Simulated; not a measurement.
# Element substitutions in SrCrO3

Consider SrCrO3 in the cubic perovskite structure (space group Pm-3m, No. 221; a = 3.7887 Å; ferromagnetic; a cell from a computed database, its experimental status unchecked).

Each row replaces one element on all its sites; cell and atoms are relaxed.

All numbers come from PBEsol (PAW; 420 eV plane waves; scalar-relativistic without spin-orbit coupling).

```tsv
case	largest site moment	shortest interatomic distance
base	1.43 μB	1.894 Å
Sr → Be	1.11 μB	1.817 Å
O → Te	2.90 μB	2.641 Å
O → N	0.00 μB	1.896 Å
```

Whether these cells are dynamically stable was not tested. As relaxed here, BeCrO3, SrCrTe3 and SrCrN3 are hypothetical phases, not in the database extracts checked. Starting moments died away, wholly or in part, for O → N; another magnetic solution may exist. No Hubbard U is applied and the magnetic state is the run's own (BeCrO3 ferromagnetic; SrCrO3 ferromagnetic); small cells can't hold the antiferromagnetic order that many such compounds have, so gaps and moments can be off. Spin-polarised in the final run: BeCrO3, base and SrCrTe3; the other runs are not. An odd electron count without spin: SrCrN3. Many cubic perovskites are stable only at high temperature; tilts and polar distortions were not tested.
